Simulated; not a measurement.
A bare Pd wire along [100], 25 atoms a period, off equilibrium:

```
CELL_PARAMETERS angstrom
     19.00000     0.00000     0.00000
      0.00000    19.00000     0.00000
      0.00000     0.00000     3.94000
ATOMIC_POSITIONS crystal
  Pd 0.29263 0.29263 0.00000
  Pd 0.29263 0.39632 0.50000
  Pd 0.29263 0.50000 0.00000
  Pd 0.29263 0.60368 0.50000
  Pd 0.29263 0.70737 0.00000
  Pd 0.39632 0.29263 0.50000
  Pd 0.39632 0.39632 0.00000
  Pd 0.39632 0.50000 0.50000
  Pd 0.39632 0.60368 0.00000
  Pd 0.39632 0.70737 0.50000
  Pd 0.50000 0.29263 0.00000
  Pd 0.50000 0.39632 0.50000
  Pd 0.50000 0.50000 0.00000
  Pd 0.50000 0.60368 0.50000
  Pd 0.50000 0.70737 0.00000
  Pd 0.60368 0.29263 0.50000
  Pd 0.60368 0.39632 0.00000
  Pd 0.60368 0.50000 0.50000
  Pd 0.60368 0.60368 0.00000
  Pd 0.60368 0.70737 0.50000
  Pd 0.70737 0.29263 0.00000
  Pd 0.70737 0.39632 0.50000
  Pd 0.70737 0.50000 0.00000
  Pd 0.70737 0.60368 0.50000
  Pd 0.70737 0.70737 0.00000
```

All values below come from PBE (plane waves to 420 eV, PAW). Mesh 1×1×16. No spin polarisation, so a magnetic state wasn't tested. Periodic along z alone, with about 11 Å of vacuum beside it. An idealised model, cut from the bulk lattice. Fermi–Dirac width 0.05 eV.

Task: What forces act on the atoms (eV/Å, in the order given)?

Result: 
```
atom      Fx      Fy     Fz
----  ------  ------  -----
Pd1    0.623   0.623  0.000
Pd2    0.055   0.054  0.000
Pd3    0.168   0.000  0.000
Pd4    0.055  -0.054  0.000
Pd5    0.623  -0.623  0.000
Pd6    0.054   0.055  0.000
Pd7   -0.097  -0.097  0.000
Pd8   -0.100   0.000  0.000
Pd9   -0.097   0.097  0.000
Pd10   0.054  -0.055  0.000
Pd11   0.000   0.168  0.000
Pd12   0.000  -0.100  0.000
Pd13   0.000   0.000  0.000
Pd14   0.000   0.100  0.000
Pd15   0.000  -0.168  0.000
Pd16  -0.054   0.055  0.000
Pd17   0.097  -0.097  0.000
Pd18   0.100   0.000  0.000
Pd19   0.097   0.097  0.000
Pd20  -0.054  -0.055  0.000
Pd21  -0.623   0.623  0.000
Pd22  -0.055   0.054  0.000
Pd23  -0.168   0.000  0.000
Pd24  -0.055  -0.054  0.000
Pd25  -0.623  -0.623  0.000
```
